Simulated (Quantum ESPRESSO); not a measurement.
Quantum ESPRESSO run on Ir (Fm-3m, 1 atom in the cell): self-consistent single point

Level of theory: PBE, PSlibrary PAW (PBE) pseudopotentials (plane waves; Quantum ESPRESSO).

This input was run:

```fortran
&CONTROL
    calculation = 'scf',
    prefix = 'ir',
    outdir = './work',
    pseudo_dir = './',
    tprnfor = .true.,
    tstress = .true.,
/
&SYSTEM
    ibrav = 0,
    nat = 1,
    ntyp = 1,
    ecutwfc = 35,
    ecutrho = 350,
    occupations = 'smearing',
    smearing = 'fd',
    degauss = 0.0073499,
/
&ELECTRONS
    conv_thr = 1e-10,
/
ATOMIC_SPECIES
Ir   192.2170  Ir.pbe-n-kjpaw_psl.1.0.0.UPF
CELL_PARAMETERS {bohr}
   0.000000000     3.628274159     3.628274159
   3.628274159     0.000000000     3.628274159
   3.628274159     3.628274159     0.000000000
ATOMIC_POSITIONS {crystal}
Ir    0.000000000    0.000000000    0.000000000
K_POINTS {automatic}
10 10 10  0 0 0
```

Output (repeated stretches shortened):

```
     file Ir.pbe-n-kjpaw_psl.1.0.0.UPF: wavefunction(s)  6P 5D renormalized
     Message from routine setup:
     using ibrav=0 with symmetry is DISCOURAGED, use correct ibrav instead
     G-vector sticks info
     --------------------
     sticks:   dense  smooth     PW     G-vecs:    dense   smooth      PW
     Sum         637     253     85                10489     2685     537

     bravais-lattice index     =            0
     lattice parameter (alat)  =       5.1312  a.u.
     unit-cell volume          =      95.5279 (a.u.)^3
     number of atoms/cell      =            1
     number of atomic types    =            1
     number of electrons       =         9.00
     number of Kohn-Sham states=            9
     kinetic-energy cutoff     =      35.0000  Ry
     charge density cutoff     =     350.0000  Ry
     scf convergence threshold =      1.0E-10
     mixing beta               =       0.7000
     number of iterations used =            8  plain     mixing
     Exchange-correlation= SLA  PW   PBX  PBC
                           (   1   4   3   4   0   0   0)

     crystal axes: (cart. coord. in units of alat)
               a(1) = (   0.000000   0.707107   0.707107 )
               a(2) = (   0.707107   0.000000   0.707107 )
               a(3) = (   0.707107   0.707107   0.000000 )

     reciprocal axes: (cart. coord. in units 2 pi/alat)
               b(1) = ( -0.707107  0.707107  0.707107 )
               b(2) = (  0.707107 -0.707107  0.707107 )
               b(3) = (  0.707107  0.707107 -0.707107 )

     ./Ir.pbe-n-kjpaw_psl.1.0.0.UPF
     Pseudo is Projector augmented-wave + core cor, Zval =  9.0
     Shape of augmentation charge: PSQ
     Using radial grid of 1277 points,  6 beta functions with:
     Q(r) pseudized with 0 coefficients

     atomic species   valence    mass     pseudopotential
     Ir                9.00   192.21700     Ir( 1.00)

     48 Sym. Ops., with inversion, found

   Cartesian axes

     site n.     atom                  positions (alat units)
         1        Ir     tau(   1) = (   0.0000000   0.0000000   0.0000000  )

     number of k points=    47  Fermi-Dirac smearing, width (Ry)=  0.0073
                       cart. coord. in units 2pi/alat
        k(    1) = (   0.0000000   0.0000000   0.0000000), wk =   0.0020000
        k(    2) = (   0.0707107   0.0707107  -0.0707107), wk =   0.0160000
        k(    3) = (   0.1414214   0.1414214  -0.1414214), wk =   0.0160000
   [... 44 lines left out ...]

     Dense  grid:    10489 G-vectors     FFT dimensions: (  32,  32,  32)

     Smooth grid:     2685 G-vectors     FFT dimensions: (  20,  20,  20)

     Initial potential from superposition of free atoms

     starting charge       8.9999, renormalised to       9.0000

     Self-consistent Calculation

     iteration #  1     ecut=    35.00 Ry     beta= 0.70
     Davidson diagonalization with overlap
     ethr =  1.00E-02,  avg # of iterations =  6.9

     Threshold (ethr) on eigenvalues was too large:
     Diagonalizing with lowered threshold

     Davidson diagonalization with overlap
     ethr =  1.11E-04,  avg # of iterations =  5.9

     total energy              =    -721.54376648 Ry
     estimated scf accuracy    <       0.01193315 Ry

     iteration #  2     ecut=    35.00 Ry     beta= 0.70
     Davidson diagonalization with overlap
     ethr =  1.33E-04,  avg # of iterations =  2.0

     total energy              =    -721.54652154 Ry
     estimated scf accuracy    <       0.00112833 Ry

     iteration #  3     ecut=    35.00 Ry     beta= 0.70
     Davidson diagonalization with overlap
     ethr =  1.25E-05,  avg # of iterations =  5.8

     total energy              =    -721.54678115 Ry
     estimated scf accuracy    <       0.00005077 Ry

   [... 3 blocks of this kind left out ...]

     iteration #  7     ecut=    35.00 Ry     beta= 0.70
     Davidson diagonalization with overlap
     ethr =  2.35E-11,  avg # of iterations =  3.1

     total energy              =    -721.54678988 Ry
     estimated scf accuracy    <          4.1E-10 Ry

     iteration #  8     ecut=    35.00 Ry     beta= 0.70
     Davidson diagonalization with overlap
     ethr =  4.60E-12,  avg # of iterations =  1.3

     End of self-consistent calculation

          k = 0.0000 0.0000 0.0000 (   331 PWs)   bands (ev):

     8.3160  15.5810  15.5810  15.5810  18.2739  18.2739  27.5814  33.3866
    38.9441

          k = 0.0707 0.0707-0.0707 (   332 PWs)   bands (ev):

     8.7487  15.3573  15.7610  15.7610  18.1649  18.1649  27.5815  34.1341
    37.1544

   [... 45 blocks of this kind left out ...]

     the Fermi energy is    19.5249 ev

!    total energy              =    -721.54678988 Ry
     estimated scf accuracy    <          8.1E-11 Ry
     smearing contrib. (-TS)   =      -0.00236956 Ry
     internal energy E=F+TS    =    -721.54442032 Ry

     The total energy is F=E-TS. E is the sum of the following terms:
     one-electron contribution =      20.34621229 Ry
     hartree contribution      =       2.08363253 Ry
     xc contribution           =     -23.63442300 Ry
     ewald contribution        =     -51.17775170 Ry
     one-center paw contrib.   =    -669.16209044 Ry

     convergence has been achieved in   8 iterations

     Forces acting on atoms (cartesian axes, Ry/au):

     atom    1 type  1   force =     0.00000000    0.00000000    0.00000000

     Total force =     0.000000     Total SCF correction =     0.000000

          total   stress  (Ry/bohr**3)                   (kbar)     P=       85.07
   0.00057833  -0.00000000  -0.00000000           85.07       -0.00       -0.00
   0.00000000   0.00057833  -0.00000000            0.00       85.07       -0.00
  -0.00000000   0.00000000   0.00057833           -0.00        0.00       85.07

   JOB DONE.
```

The run converged in 8 iterations.

The starting cell has typed, rounded lattice constants, without a prior relaxation at this level. Spin polarisation is off. With a pressure of about 9 GPa the cell is away from its equilibrium volume at this level.
